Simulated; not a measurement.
# Formation energy of Co_Al in Al (fcc, Fm-3m): levels of theory

This concerns the formation energy of Co_Al in Al (fcc, Fm-3m). Reaction: Co (hcp) + 63 Al (fcc) → cell A.

A: a supercell of 64 sites of Al (fcc, Fm-3m) with Co on an Al site (12 Al at 2.78 Å); spin state with PBE: no moments.

Co (hcp, P6₃/mmc), 2 atoms in the cell; spin state with PBE: parallel moments, net moment 3.2 μB a cell.

Setting: static, neutral cells (PAW) whose structures rest at the PBE level. The program runs with its default PAW set. Other levels take these structures. The lattices are those relaxed with PBE, so at other levels the solids can be strained, which adds to the spread. Larger cells are relaxed from a start prepared with the learned potential CHGNet, on a coarser mesh till forces fall under 0.03 eV/Å, which some starts already meet. A dispersion term (D3(BJ), or D4 for r2SCAN) was computed beside these levels and is taken off wherever the name lacks it. Spin states are those reached from the starting moments, not proven ground states. Mesh and cell size may move defect energies by 0.1 eV or more. Cell A has symmetry Fm-3m within 0.02 Å and got no random move, so less symmetric positions, which may lie lower, weren't tried.

```
Method      value (eV)
----------  ----------
PBE              -0.53
PBE+D3(BJ)       -0.37
LDA              -0.32
PBEsol           -0.39
RPBE               ___
```

Q: What belongs in the gaps?

A: 
- RPBE, value (eV): -0.61

The levels shown span 0.29 eV, from RPBE (-0.61) to LDA (-0.32).
